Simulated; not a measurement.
The reference is Cu₃N (space group Pm-3m, No. 221; a = 3.7649 Å).

Levels (PAW): PBEsol (420 eV, scalar-relativistic without spin-orbit coupling); r2SCAN (500 eV, no spin-orbit coupling); HSE06 (420 eV, spin-orbit coupling left out).

At the geometry relaxed with PBEsol, these levels gave the following band gaps, in shuffled order: (a) 0.79 eV, (b) 0.17 eV, (c) zero.

Task: Match each gap to its level.

Result: (a) HSE06; (b) r2SCAN; (c) PBEsol.

Single points use the geometry relaxed with PBEsol. HSE06 was sampled on its mesh, a few special points and the semilocal edge points, so its gap is an upper bound. Whether these cells are dynamically stable was not tested. All final runs are without spin polarisation. Gaps under 0.05 eV, about the width of the smearing, are given as zero. A zero or small gap of Cu3N can be the functional's error rather than a property of the material.
